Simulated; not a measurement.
Starting structure for the (111) surface of silicon, P on one of 4 atoms under the surface, no caps (bottom of the slab: built like the top, H on every dangling bond, free).

```
CELL_PARAMETERS angstrom
      7.73575     0.00000     0.00000
     -3.86787     6.69935     0.00000
      0.00000     0.00000    28.00000
ATOMIC_POSITIONS crystal
  Si 0.50000 0.00000 0.34315
  Si 0.50000 0.50000 0.34315
  Si 0.00000 0.00000 0.34315
  Si 0.00000 0.50000 0.34315
  Si 0.16667 0.83333 0.37134
  Si 0.16667 0.33333 0.37134
  Si 0.66667 0.83333 0.37134
  Si 0.66667 0.33333 0.37134
  Si 0.66667 0.83333 0.45594
  Si 0.66667 0.33333 0.45594
  Si 0.16667 0.83333 0.45594
  Si 0.16667 0.33333 0.45594
  Si 0.33333 0.66667 0.48413
  Si 0.33333 0.16667 0.48413
  Si 0.83333 0.66667 0.48413
  Si 0.83333 0.16667 0.48413
  Si 0.83333 0.66667 0.56873
  Si 0.83333 0.16667 0.56873
  Si 0.33333 0.66667 0.56873
  Si 0.33333 0.16667 0.56873
  Si 0.50000 0.50000 0.59692
  Si 0.50000 0.00000 0.59692
  Si 0.00000 0.50000 0.59692
  Si 0.00000 0.00000 0.59692
  P  0.00000 0.50000 0.68151
  Si 0.00000 0.00000 0.68151
  Si 0.50000 0.50000 0.68151
  Si 0.50000 0.00000 0.68151
  Si 0.66667 0.33333 0.70971
  Si 0.66667 0.83333 0.70971
  Si 0.16667 0.33333 0.70971
  Si 0.16667 0.83333 0.70971
  H  0.50000 0.00000 0.29029
  H  0.50000 0.50000 0.29029
  H  0.00000 0.00000 0.29029
  H  0.00000 0.50000 0.29029
```

Calculation: PBE (plane waves to 420 eV, PAW).

Slab: 36 atoms, 11.7 Å thick at the start with caps and adatoms (thin: gaps and levels are the slab's own); k 5x5x1, smearing 0.025 eV, dipole-corrected; 8 atoms held, the rest relaxed; start symmetry kept, larger cells not searched; spin-polarised, no spin-orbit, no U. Held atoms (counted from 1): 13, 14, 15, 16, 17, 18, 19, 20.

Which atoms move most when this structure relaxes, how far, and what energy is gained?

the energy falls by 0.42 eV; like top atoms buckled by 0.9 Å. In PBE it lies 0.16 eV a 1x1 cell over the lowest computed structure of the same composition (P on one of 4 surface atoms, no caps). Moves over a fifth of the largest (Å, atoms counted from 1):

| atom | Δx | Δy | Δz |
|---|---|---|---|
| Si30 | 0.09 | 0.05 | -0.58 |
| Si31 | -0.07 | 0.05 | 0.30 |
| Si32 | 0.01 | -0.09 | 0.30 |
| Si29 | 0.06 | 0.03 | -0.26 |
| Si26 | 0.16 | 0.09 | 0.04 |

Path of the relaxation:

```
step  E − E_final (eV)  largest force component (eV/Å)
----  ----------------  ------------------------------
1                0.420                           0.620
2                0.335                           0.279
4                0.210                           0.317
5                0.170                           0.126
7                0.041                           0.322
8                0.006                           0.228
10               0.000                           0.025
11               0.000                           0.025
```
